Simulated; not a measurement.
(SiC)7/(GaN)7 zinc blende (110) superlattice on SiC -3.0% (GaN held in this type, which need not be the stable form), space group Pmm2.

The geometry comes from a PBE relaxation.

```xyz
28
Lattice="3.0041 0.0000 0.0000 0.0000 4.2484 0.0000 0.0000 0.0000 22.6701" Properties=species:S:1:pos:R:3 pbc="T T T"
Si     0.0000    -0.0522     0.0158
C      1.5021     0.9816     0.0527
Si     1.5021     2.0379     1.5859
C      0.0000     3.1179     1.5610
Si     0.0000    -0.0857     3.1369
C      1.5021     0.9963     3.1463
Si     1.5021     2.0358     4.7058
C      0.0000     3.1191     4.7058
Si     0.0000    -0.0857     6.2748
C      1.5021     0.9963     6.2653
Si     1.5021     2.0379     7.8258
C      0.0000     3.1179     7.8507
Si     0.0000    -0.0522     9.3958
C      1.5021     0.9816     9.3589
Ga     1.5021     2.1052    10.9749
N      0.0000     3.3159    10.9595
Ga     0.0000     0.0322    12.6675
N      1.5021     1.1932    12.6876
Ga     1.5021     2.1565    14.3617
N      0.0000     3.3160    14.3529
Ga     0.0000     0.0328    16.0409
N      1.5021     1.1910    16.0409
Ga     1.5021     2.1565    17.7200
N      0.0000     3.3160    17.7289
Ga     0.0000     0.0322    19.4142
N      1.5021     1.1932    19.3941
Ga     1.5021     2.1052    21.1068
N      0.0000     3.3159    21.1222
```

All values below come from PBE with spin-orbit coupling (plane waves to 420 eV, PAW). PBE gaps are too small against experiment. Its k-point mesh 8×6×1, Fermi–Dirac width 0.01 eV.

Q: List the levels next to the gap at Γ of this cell's own (folded) zone, from the top of the valence band (the table ends after a fixed count of bands, which can cut a degenerate set).

A: 
| band | E − E_v (eV) |
|---|---|
| v8 | -0.395 |
| v7 | -0.395 |
| v6 | -0.257 |
| v5 | -0.257 |
| v4 | -0.136 |
| v3 | -0.136 |
| v2 | 0.000 |
| v1 | 0.000 |
| c1 | 1.287 |
| c2 | 1.287 |
| c3 | 1.805 |
| c4 | 1.805 |
| c5 | 2.397 |
| c6 | 2.397 |
| c7 | 2.527 |
| c8 | 2.527 |
